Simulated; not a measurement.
KF, response to strain

The parent structure is KF in the rock salt structure (space group Fm-3m, No. 225; a = 5.4207 Å). Axes: x, y, z lie along the cube axes.

Strains are applied to the cell and any free atomic positions relax; under biaxial strain the out-of-plane vector relaxes too.

Calculations: PBE (PAW, no spin-orbit coupling).

```tsv
biaxial strain, plane normal [001], relaxed out of plane (%)	out-of-plane strain (%)
-3	1.55
-2.5	1.27
-2	1.00
-1.5	?
-1	0.50
-0.5	0.25
0	0.00
```

### Question
Fit ε⊥ = −νε + γε² (strains in %) to the rows shown and predict the withheld row.

### Answer
Least squares on the printed values gives ν = 0.48 (the biaxial Poisson response) and γ = 0.011 (largest residual 0.01 %); this predicts 0.75 %, and the run gives 0.75 %, in agreement.

Whether these cells are dynamically stable was not tested.
